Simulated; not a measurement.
Phonon-limited resistivity of ZrH2 (I4/mmm) against temperature in μΩ·cm, PBEsol, DFPT electron-phonon coupling, linearised Boltzmann equation run with an electronic-structure code, harmonic crystal at a fixed cell. x, y and z are the axes of this cell:
```yaml
crystal:
  lattice:
    - [-1.76151, 1.76151, 2.15579]
    - [1.76151, -1.76151, 2.15579]
    - [1.76151, 1.76151, -2.15579]
  atoms:
    - { symbol: Zr, position: [0.00000, 0.00000, 0.00000] }
    - { symbol: H, position: [0.75000, 0.25000, 0.50000] }
    - { symbol: H, position: [0.25000, 0.75000, 0.50000] }
```

| T | ρ (x, y) | ρ (z) |
|---|---|---|
| 50 K | 0.64 | 0.53 |
| 77 K | 1.78 | 1.56 |
| 100 K | [?] | 2.6 |
| 150 K | [?] | 4.9 |
| 200 K | 7.8 | 7.1 |
| 250 K | 10.2 | 9.4 |
| 273 K | 11.3 | 10.4 |
| 300 K | 12.7 | 11.7 |

Question: What belongs in the gaps?

Answer: 
- 100 K, ρ (x, y): 2.9
- 150 K, ρ (x, y): 5.4

A metal at this level (no band gap). Only scattering by harmonic phonons is included (no impurities, grain boundaries, electron-electron scattering or thermal expansion). Spin-orbit coupling is left out. Halving the electron mesh (32x32x32) moves the resistivity by up to 9 %. Smearing 0.20 eV; phonons on a 6x6x6 q mesh, which this run doesn't test and which matters most at low temperature.

Formula and space group known from diffraction (Crystallography Open Database), not checked to be the room-temperature form: ZrH2 (I4/mmm).
